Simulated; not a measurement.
The parent structure is NiBi in the NiAs type structure (space group P6_3/mmc, No. 194; not spin-polarised; a cell from a computed database, its experimental status unchecked; relaxed with 0.1 eV smearing).

```yaml
crystal:
  lattice:
    - [4.10872, 0.00000, 0.00000]
    - [-2.05436, 3.55825, 0.00000]
    - [0.00000, 0.00000, 5.16433]
  atoms:
    - { symbol: Ni, position: [0.00000, 0.00000, 0.50000] }
    - { symbol: Ni, position: [0.00000, 0.00000, 0.00000] }
    - { symbol: Bi, position: [0.33333, 0.66667, 0.25000] }
    - { symbol: Bi, position: [0.66667, 0.33333, 0.75000] }
```

The values are results of PBEsol (PAW; 420 eV plane waves; no spin-orbit coupling), not measurements.

For the base:

```
Property   Result
--------  -------
Pressure  0.0 GPa
Band gap     zero
```

Now apply this change: every lattice vector is stretched by 1.08 %, atoms relaxed at fixed cell.

**Question.** Predict the new pressure, energy relative to the base and band gap.

**Answer.** The pressure (mean of the normal stresses, compression positive) goes from zero to -3.2 GPa; the energy increases by 6.3 meV/atom; the band gap remains zero.

The cells carry an imposed strain or load. Stability against distortions was not tested. Starting moments died away, wholly or in part, for the base; another magnetic solution may exist. All final runs are without spin polarisation.
